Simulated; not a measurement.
A 72-atom cell of (B,Al)N started in the wurtzite structure, site fractions B 0.500, Al 0.500, short-range order -0.02 in the first shell of the mixed sites (0 is random, a negative value favours unlike neighbours), space group P1 at the end. The mixed sublattice has 36 sites.

The mixing enthalpy is taken against the end members in the wurtzite type (which need not be the stable form of BN), relaxed in the same cell and mesh.

Level of theory: PBE (plane waves to 420 eV, PAW). Spin–orbit coupling is left out; PBE gaps are too small against experiment. Its k-point mesh 2×2×2, Fermi–Dirac width 0.01 eV.

| cell | energy at zero smearing (eV) |
|---|---|
| BN | -19520.620 |
| AlN | -33273.116 |
| AlBN2 | -26377.692 |

Problem. Work out the mixing enthalpy per mixed site and the interaction parameter Ω of a regular solution.

Solution. With x = 18/36 of the second end member, ΔH = [-26377.692 − 18/36 × (-19520.620) − 18/36 × (-33273.116)] / 36 = 533 meV against the separate end members. Ω = ΔH / x(1 − x) = 2131 meV.
